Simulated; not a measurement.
Start of a relaxation of TaSe2 on TiS2 (TiS2 octahedral (1T); TaSe2 trigonal-prismatic (1H); facing atoms over hollows or bridges; layers strained to one cell):

```yaml
crystal:
  lattice:
    - [3.37198, 0.00000, 0.00000]
    - [-1.68599, 2.92022, 0.00000]
    - [0.00000, 0.00000, 27.32000]
  atoms:
    - { symbol: S, position: [0.66667, 0.33333, 0.32943] }
    - { symbol: Ti, position: [0.00000, 0.00000, 0.38177] }
    - { symbol: S, position: [0.33333, 0.66667, 0.43411] }
    - { symbol: Se, position: [0.66667, 0.33333, 0.54758] }
    - { symbol: Ta, position: [0.33333, 0.66667, 0.60908] }
    - { symbol: Se, position: [0.66667, 0.33333, 0.67057] }
```

Level of theory: PBE (plane waves to 420 eV, PAW). No spin–orbit coupling; the runs are not spin-polarised. Its k-point mesh 15×15×1, Fermi–Dirac width 0.05 eV. A dipole correction is on.

Without a dispersion term the force test is met over a range of spacings. Held fixed: the whole cell; free forces relaxed under 0.012 eV/Å.

What does it relax into, and how much energy is released?

The energy falls by 0.032 eV, and the end has space group P3m1, which the start had and the run cannot lower; the largest move of an atom within the cell is 0.317 Å (Se6).

```yaml
crystal:
  lattice:
    - [3.37198, 0.00000, 0.00000]
    - [-1.68599, 2.92022, 0.00000]
    - [0.00000, 0.00000, 27.32000]
  atoms:
    - { symbol: S, position: [0.66667, 0.33333, 0.31868] }
    - { symbol: Ti, position: [0.00000, 0.00000, 0.37121] }
    - { symbol: S, position: [0.33333, 0.66667, 0.42393] }
    - { symbol: Se, position: [0.66667, 0.33333, 0.55703] }
    - { symbol: Ta, position: [0.33333, 0.66667, 0.61952] }
    - { symbol: Se, position: [0.66667, 0.33333, 0.68218] }
```
